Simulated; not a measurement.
**Pd: uniaxial strain ε_zz = +3.76 %**

Start from Pd in the fcc (Cu type) structure (space group Fm-3m, No. 225; a = 3.945 Å; relaxed with 0.1 eV smearing). Axes: x, y, z lie along the cube axes.

It is then changed as follows: the cell is stretched by 3.76 % along z with no lateral relaxation, atoms relaxed at fixed cell.

Computed with Kohn–Sham DFT with the PBE functional, run with PAW and 420 eV plane waves, scalar-relativistic without spin-orbit coupling. k-mesh 29×29×29 (Γ-centred); smearing 0.1 eV (Fermi–Dirac).

* **Space group**: I4/mmm (No. 139) (base Fm-3m (No. 225))
* **Shortest interatomic distance**: 2.790 Å (base 2.790 Å)
* **Energy relative to the base (free energy F)**: +13 meV/atom
* **Band gap**: zero (base zero)
* **Stress (xx, yy, zz, yz, xz, xy; compression positive)**: (-4.8, -4.8, -6.7, 0.0, 0.0, 0.0) GPa

Cost of the whole job for the changed cell (relaxation, final SCF and bands): about 50 core-seconds (a rough figure).

Whether these cells are dynamically stable was not tested. All final runs are without spin polarisation. Pd lies near a magnetic instability that expansion can trigger; it was not tested.
